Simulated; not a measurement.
Mo: response to strain

Start from Mo in the bcc (W type) structure (space group Im-3m, No. 229; a = 3.1611 Å; relaxed with 0.1 eV smearing). Axes: x, y, z lie along the cube axes.

Strains are applied to the cell and any free atomic positions relax; under biaxial strain the out-of-plane vector relaxes too.

All numbers come from plane-wave PAW DFT at the PBE level (unnamed code 420 eV), scalar-relativistic without spin-orbit coupling.

Candidates:
(a) biaxial strain +3.00 %, plane normal [001], relaxed out of plane
(b) biaxial strain +2.50 %, plane normal [001], relaxed out of plane
(c) biaxial strain −0.50 %, plane normal [001], relaxed out of plane

Notes on the quantities. energy relative to the base: free energy F.

Question: Order them by energy relative to the base, highest first.

Answer: (a) biaxial strain +3.00 %, plane normal [001], relaxed out of plane (+42 meV/atom), (b) biaxial strain +2.50 %, plane normal [001], relaxed out of plane (+30 meV/atom), (c) biaxial strain −0.50 %, plane normal [001], relaxed out of plane (+1.3 meV/atom)

Stability against distortions was not tested. The final runs are not spin-polarised.
